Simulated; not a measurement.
## Al2O3 (C2/m, No. 12, 10 atoms in the cell; start mp-7048; a measured phase of this formula has another space group)

Method: PBEsol (PAW).

Settings: plane-wave cutoff 500 eV, 14×14×8 k mesh (along the axes of the cell as run), gaussian smearing 0.02 eV, scalar-relativistic PAW data made under PBE.

Cell (relaxed at this level):

```cif
data_Al4O6
_chemical_formula_sum 'Al4 O6'
_space_group_name_H-M_alt 'P 1'
_space_group_IT_number 1
_cell_length_a 6.08359
_cell_length_b 6.08359
_cell_length_c 5.63548
_cell_angle_alpha 103.652
_cell_angle_beta 103.652
_cell_angle_gamma 27.765
loop_
_space_group_symop_operation_xyz
  'x, y, z'
loop_
_atom_site_label
_atom_site_type_symbol
_atom_site_fract_x
_atom_site_fract_y
_atom_site_fract_z
_atom_site_occupancy
Al1 Al 0.90914 0.90914 0.20366 1
Al2 Al 0.09086 0.09086 0.79634 1
Al3 Al 0.65800 0.65800 0.31741 1
Al4 Al 0.34200 0.34200 0.68259 1
O1 O 0.83834 0.83834 0.89026 1
O2 O 0.16166 0.16166 0.10974 1
O3 O 0.50497 0.50497 0.74316 1
O4 O 0.49503 0.49503 0.25684 1
O5 O 0.17326 0.17326 0.56588 1
O6 O 0.82674 0.82674 0.43412 1
```

```
Item                           Result
--------  ---------------------------
band gap  4.54 eV (on the SCF k mesh)
```

Note: the relaxation could not lower the start's symmetry, so the cell can be a saddle point above a distorted one.

Static lattice: no zero-point or thermal effects.

A start named mp-… is a Materials Project structure, which need not be a measured phase.

The program is an electronic-structure code.
